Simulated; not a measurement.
Base system: Eu in the bcc (W type) structure (space group Im-3m, No. 229; a = 4.381 Å; ferromagnetic). Axes: x, y, z lie along the cube axes.

(Cell as relaxed with PBE.)

Levels (PAW, earlier PAW set): PBE (420 eV, scalar-relativistic without spin-orbit coupling); r2SCAN (500 eV, no spin-orbit coupling).

Each level relaxes its own structure.

| base | PBE | r2SCAN |
|---|---|---|
| volume per atom | 42.04 Å³ | 44.06 Å³ |
| lattice parameter a | 4.381 Å | 4.450 Å |
| band gap | zero | zero |
| largest site moment | 7.01 μB | 7.32 μB |

Modification: a free-standing slab of 2 layers (2 atoms, 1 a layer) is cut normal to [110], with 15 Å of vacuum and the in-plane cell held at bulk.

```json
[
 {"quantity": "shortest interatomic distance", "PBE": "3.666 Å", "r2SCAN": "…"},
 {"quantity": "magnetic state", "PBE": "ferromagnetic", "r2SCAN": "…"},
 {"quantity": "excess energy per area of both faces (slab less bulk energy over the cell's area: twice a surface energy)", "PBE": "0.99 J/m²", "r2SCAN": "…"}
]
```

Q: Predict the r2SCAN column.

A: 
- shortest interatomic distance, r2SCAN: 3.589 Å
- magnetic state, r2SCAN: ferromagnetic
- excess energy per area of both faces (slab less bulk energy over the cell's area: twice a surface energy), r2SCAN: 0.99 J/m²

PBE's shortest interatomic distance lies 0.077 Å above r2SCAN's (2.1 %); the two agree on the magnetic state and excess energy per area of both faces. Neither level is exact; r2SCAN is the comparison here, not a measurement.

The magnetic state is the one reached from the starting moments; the real material's order can differ, and small cells can't hold many antiferromagnetic ones. The state of the 4f shell was not checked for lower solutions. Slab and bulk use different k-meshes, which limits the precision of the excess energy. Whether these cells are dynamically stable was not tested.
